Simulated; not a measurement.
Reference: monolayer ZrSe$_{2}$, PBE, rigid bands (plane waves, PAW, scalar-relativistic); axes and stresses refer to this cell.

```
CELL_PARAMETERS angstrom
      3.79880     0.00000     0.00000
     -1.89940     3.28986     0.00000
      0.00000     0.00000    19.09986
ATOMIC_POSITIONS crystal
  Zr 0.00000 0.00000 0.50000
  Se 0.33333 0.66667 0.58285
  Se 0.66667 0.33333 0.41715
```

- band gap = 0.50 eV
- hole conductivity mass = 0.23 mₑ
- electron conductivity mass = 0.39 mₑ

Problem. Change: biaxial strain +2 % with spin-orbit coupling. What happens to band gap, hole conductivity mass, electron conductivity mass?

Solution. band gap grows to 0.58 eV; hole conductivity mass decreases to 0.194 mₑ; electron conductivity mass rises to 0.46 mₑ.

Problem. Change: biaxial strain +3 % with spin-orbit coupling. What happens to band gap, hole conductivity mass, electron conductivity mass?

Solution. band gap goes up to 0.68 eV; hole conductivity mass drops to 0.20 mₑ; electron conductivity mass grows to 0.50 mₑ.

Problem. Change: biaxial strain +5 % with spin-orbit coupling. What happens to band gap, hole conductivity mass, electron conductivity mass?

Solution. band gap goes up to 0.86 eV; hole conductivity mass decreases to 0.21 mₑ; electron conductivity mass goes up to 0.58 mₑ.

Masses are for dilute carriers at 300 K, harmonic means over directions unless an axis is named. The reference leaves out spin-orbit coupling and the strained layers include it, so each difference mixes both effects: among the strained layers alone, the hole mass grows slightly with strain. The structure type is held under load, also where the real crystal would transform.

Model free-standing layer, not matched to a measured one here: monolayer ZrSe2.
